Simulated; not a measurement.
The structure below was relaxed with PBEsol, PAW, 420 eV (no spin-orbit coupling), at pressure 22.5 GPa.

```
CELL_PARAMETERS angstrom
      3.80833     0.00000     0.00000
      0.00000     3.80833     0.00000
      0.00000     0.00000     3.80833
ATOMIC_POSITIONS crystal
  Ti 0.00000 0.00000 0.00000
  Pt 0.00000 0.50000 0.50000
  Pt 0.50000 0.00000 0.50000
  Pt 0.50000 0.50000 0.00000
```

Question: Find the space group and the Wyckoff positions.

Answer: Space group Pm-3m (No. 221); a = b = c = 3.8083 Å, α = β = γ = 90.00°

```csv
atom,site,symmetry,x,y,z
Ti,1a,m-3m,0.0000,0.0000,0.0000
Pt,3c,4/mm.m,0.0000,0.5000,0.5000
```

Question: Describe the coordination.

Answer: The crystal has 4 atoms in its conventional cell. Conventional cell: a = b = c = 3.8083 Å, α = β = γ = 90.00°. Ti sees 12 Pt at 2.693 Å and 6 Ti at 3.808 Å. Pt is surrounded by 8 Pt at 2.693 Å and 4 Ti at 2.693 Å (cuboctahedral). (Neighbours: up to the widest gap in distance over summed covalent radii, below 1.35, at either atom.)

Load acts through the strain it causes; cell and atoms are relaxed under it. Whether these cells are dynamically stable was not tested. Competing high-pressure phases were not computed. All final runs are without spin polarisation. The cell was made from TiPt3 in the Cu3Au type structure (space group Pm-3m, No. 221) by this change: pressure 22.5 GPa.
